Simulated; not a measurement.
For TiSi (model structure, started from the CsCl type, Pm-3m, No. 221, 2 atoms in the cell), PBEsol (plane waves, PAW) gives:

```
Item                       Value
------------------  ------------
lattice constant a       3.080 Å
cohesive energy     5.74 eV/atom
```

What does r²SCAN+rVV10 (PAW) give for the same quantities?


- lattice constant a: 3.094 Å (grows by 0.5 %)
- cohesive energy: 5.11 eV/atom (decreases by 0.63 eV/atom)

Changes are worked out from the printed values.

Unless a cell is named, each level is at its own relaxed cell (PBEsol 14.61, r²SCAN+rVV10 14.80 Å³/atom).

The crystal itself was run without spin with PBEsol, r²SCAN+rVV10; a magnetic state was not tried in these runs. The cohesive energies are taken against free atoms run with spin: Si set to 2 unpaired electrons and Ti to 4, though the real Ti atom's ground state is a triplet with 2.

The program's density-functional and Hartree–Fock values are scalar-relativistic unless marked +SOC, with PAW data made under PBE.

A model structure was made by putting elements into a prototype or built by hand; it is no filed structure, need not be a known phase, and can be a saddle point held by its symmetry.
